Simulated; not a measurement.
The parent structure is WS$_{2}$ in the 2H-MoS2 type structure (space group P6_3/mmc, No. 194; a = 3.1541 Å, c = 12.1373 Å; layered, stacked along the Cartesian z axis).

The other end (x = 1) is ReS2 (space group P6_3/mmc, No. 194; a hypothetical phase, not in the database extracts checked; layered, stacked along the Cartesian z axis): 16.69 Å³/atom, gap zero; this end may not be an ambient phase.

Method: PBE-D3(BJ), PAW, cutoff 420 eV, spin-orbit coupling left out.

Re replaces a fraction x of W; each row is one arrangement (x, atoms in the cell, starting space group or random), fully relaxed.

One change was made to it. Results:

The band gap becomes zero (base: 0.88 eV); the volume per atom falls by 0.12 Å³, from 17.43 Å³ to 17.31 Å³.

Task: Which of these changes matches the shifts?
A) x(Re) = 0.75, 12 atoms, P-6m2
B) x(Re) = 0.5, 12 atoms, Pmma
C) x(Re) = 0.5, 12 atoms, P-3m1
D) x(Re) = 0.25, 12 atoms, P-6m2

Result: D, x(Re) = 0.25, 12 atoms, P-6m2. For comparison, the volume per atom in the other runs: x(Re) = 0.5, 12 atoms, Pmma gives 17.13 Å³; x(Re) = 0.75, 12 atoms, P-6m2 gives 16.95 Å³; x(Re) = 0.5, 12 atoms, P-3m1 gives 17.15 Å³.

These are small ordered cells, not random alloys; other orderings at the same x differ. Spin-orbit coupling, missing from the scalar runs, can matter with W. No phonon test of stability was made. The final runs are not spin-polarised. An odd electron count without spin: ReW3S8 and Re3WS8. ReS2, Re3WS8 and ReWS4 have a high density of states at the Fermi level and may be magnetic at this level.
